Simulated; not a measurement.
cubic perovskite SrTiO3, (001) cell, strained to SrHfO3 +1.0% (untilted and non-polar, as the cell's symmetry holds it, where a distortion can lie lower; ending in P4/mmm with a mean c/a of 0.91, so no longer cubic; held in plane at the lattice of SrHfO3 strained by +1 %): strain +6.49 and +6.49 % in plane, -3.23 % along the normal after relaxing.

```yaml
crystal:
  lattice:
    - [4.19188, 0.00000, 0.00000]
    - [0.00000, 4.19188, 0.00000]
    - [0.00000, 0.00000, 3.80926]
  atoms:
    - { symbol: Sr, position: [0.00000, 0.00000, 0.00000] }
    - { symbol: O, position: [0.50000, 0.50000, 0.00000] }
    - { symbol: Ti, position: [0.50000, 0.50000, 0.50000] }
    - { symbol: O, position: [0.50000, 0.00000, 0.50000] }
    - { symbol: O, position: [0.00000, 0.50000, 0.50000] }
```

Levels used, each named beside its values: PBE (plane waves to 420 eV, PAW); r2SCAN (plane waves to 500 eV, PAW); PBE with spin-orbit coupling (plane waves to 420 eV, PAW); HSE06 (plane waves to 420 eV, PAW); HSE06 with spin-orbit coupling (plane waves to 420 eV, PAW). Geometries and values that name no level are of the first. Values not marked SOC have no spin–orbit coupling; the runs are not spin-polarised; PBE gaps are too small against experiment. Its k-point mesh 8×8×8, Fermi–Dirac width 0.01 eV. HSE06 ran on meshes of its own (5×5×5, 4×4×5); its edges and gaps are taken over the mesh and over extra points off it, mostly where PBE has its edges.

All levels ran on one geometry.

```tsv
level	mesh	gap (eV)	valence edge over the mean potential (eV)	conduction edge (eV)
PBE	8×8×8	1.59	4.96	6.55
r2SCAN	8×8×8	1.93	4.63	6.56
HSE06	5×5×5	…	…	…
PBE+SOC	8×8×8	1.58	4.96	6.55
HSE06+SOC	4×4×5	…	…	…
```

**Question.** Some entries are withheld; supply them.

**Answer.** 
- HSE06, gap (eV): 3.01
- HSE06, valence edge over the mean potential (eV): 3.94
- HSE06, conduction edge (eV): 6.95
- HSE06+SOC, gap (eV): 3.00
- HSE06+SOC, valence edge over the mean potential (eV): 3.94
- HSE06+SOC, conduction edge (eV): 6.94
